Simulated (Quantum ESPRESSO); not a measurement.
A self-consistent single point of CsI (P1, 2 atoms in the cell) with Quantum ESPRESSO.

Method of the run: PBE, PseudoDojo standard norm-conserving (PBE) pseudopotentials (plane waves; Quantum ESPRESSO).

```xyz
2
Lattice="4.6652 0.0000 0.0000 0.0000 4.6652 0.0000 0.0000 0.0000 4.6652" Properties=species:S:1:pos:R:3 pbc="T T T"
Cs    -0.0129     0.0136     0.0111
I      2.3455     2.3191     2.3215
```

Reference input (self-consistent single point, DFT, PBE, plane waves, PseudoDojo standard norm-conserving (PBE) pseudopotentials): ecutwfc = 70 Ry; occupations = fixed; potentials = {Cs: Cs.upf, I: I.upf}; K_POINTS = automatic 5 5 5 0 0 0; nbnd = 14; conv_thr = 1e-10 Ry; mixing_beta = 0.3. This run's input differs from it in these lines:

```diff
@@ -32,3 +32,3 @@
 K_POINTS {automatic}
-5 5 5  0 0 0
+7 7 7  0 0 0
```

Output, abridged:

```
     Self-consistent Calculation

     iteration #  1     ecut=    70.00 Ry     beta= 0.30

---- Real-time Memory Report at c_bands before calling an iterative solver
           314 MiB given to the printing process from OS
           286 MiB allocation reported by mallinfo(arena+hblkhd)
------------------

     Threshold (ethr) on eigenvalues was too large:
     Diagonalizing with lowered threshold

---- Real-time Memory Report at c_bands before calling an iterative solver
           321 MiB given to the printing process from OS
           288 MiB allocation reported by mallinfo(arena+hblkhd)
------------------

   [... lines left out ...]

---- Real-time Memory Report at c_bands before calling an iterative solver
           337 MiB given to the printing process from OS
           316 MiB allocation reported by mallinfo(arena+hblkhd)
------------------

     total energy              =     -72.85582292 Ry
     estimated scf accuracy    <          4.8E-10 Ry

     iteration # 10     ecut=    70.00 Ry     beta= 0.30

---- Real-time Memory Report at c_bands before calling an iterative solver
           338 MiB given to the printing process from OS
           317 MiB allocation reported by mallinfo(arena+hblkhd)
------------------
     End of self-consistent calculation

     highest occupied, lowest unoccupied level (ev):     2.6210    6.3251

!    total energy              =     -72.85582292 Ry
     estimated scf accuracy    <          5.1E-11 Ry

     convergence has been achieved in  10 iterations

     Forces acting on atoms (cartesian axes, Ry/au):

     atom    1 type  1   force =     0.00052037   -0.00054563   -0.00044880
     atom    2 type  2   force =    -0.00052037    0.00054563    0.00044880

     Total force =     0.001241     Total SCF correction =     0.000005

          total   stress  (Ry/bohr**3)                   (kbar)     P=       -0.06
  -0.00000042  -0.00000025  -0.00000020           -0.06       -0.04       -0.03
  -0.00000025  -0.00000042   0.00000021           -0.04       -0.06        0.03
  -0.00000020   0.00000021  -0.00000041           -0.03        0.03       -0.06

   JOB DONE.
```

The run converged in 10 iterations. Against the reference run the free energy is nearly the same (within 1 meV/atom), the pressure hardly changes (0.00 to -0.01 GPa), the largest force stays at 0.023 eV/Å and the gap on the mesh goes from 3.721 to 3.704 eV.

The starting cell comes from a database of computed structures (which also holds hypothetical and non-ambient phases and stackings), without a prior relaxation at this level. Its atoms were displaced at random from the sites of space group no. 221. Spin-orbit coupling is off.

Cost on one core of a shared machine: roughly 3 min.
